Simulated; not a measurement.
Consider BaTiO3 (space group R3m, No. 160; a = 5.7275 Å, c = 7.0711 Å (hexagonal axes)).

Calculations: PBE, PAW, 420 eV (spin-orbit coupling left out), earlier PAW set.

Base values:

The gap between the host's bands is 2.63 eV and the gap character comes out as indirect, T → Γ–S₀ (14 % along).

Modification: 1.34 holes added to each cell, a density of 2.0×10^22 cm⁻³, with a uniform compensating background at fixed cell and a 300 K Fermi–Dirac width.

**Question.** How does this affect the largest internal atomic displacement, gap between the host's bands, Fermi level from band edge and gap character?

**Answer.** The largest internal atomic displacement amounts to 0.085 Å; the gap between the host's bands drops by 0.14 eV to 2.49 eV; the Fermi level relative to the doped band's edge (positive inside the band; to 0.05 eV) comes out as +0.35 eV; the gap character becomes indirect, H₀ → Γ (base: indirect, T → Γ–S₀ (14 % along)).

Carriers are added with a uniform compensating background; total energy and stress of such cells depend on the potential's zero and are not compared; many-body gap narrowing is missing at this level. Whether these cells are dynamically stable was not tested. All final runs are without spin polarisation. This is not the structure that BaTiO3 has at room temperature and ambient pressure.
